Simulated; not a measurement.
Defect: interstitial H in silicon with all lengths changed by -1 %, charge state +1. The step: a concerted move, in which H travels most; the atom moves 1.81 Å along (0.24, -0.24, 0.00) of the unit cell; the moving atom starts with neighbours 2 Si at 1.59 Å and ends with 2 Si at 1.59 Å. DFT values are from the program (plane-wave PAW, 420 eV unless said) in a cell of 64 host sites, spin-restricted, static, with no finite-size correction. The charge state is imposed; whether it is stable for some Fermi level was not computed. Sites that were not tried may lie lower. For the PBE band: the saddle point's order was not checked, and it lies on a symmetry element of the cell, where a band can be held.

| Level | Forward barrier (eV) | Cost of the band or of the saddle's single point |
|---|---|---|
| CHGNet universal potential (has no charge state), its own band | 0.69 | - |
| PBE, a 2×2×2 k-point mesh shifted by half a step, band relaxed | 0.33 | around 30 core-minutes (rough) |
| PBE, a 3×3×3 k-point mesh shifted by half a step, same geometries | 0.33 | around 6 core-minutes (rough) |

The program is an electronic-structure code.
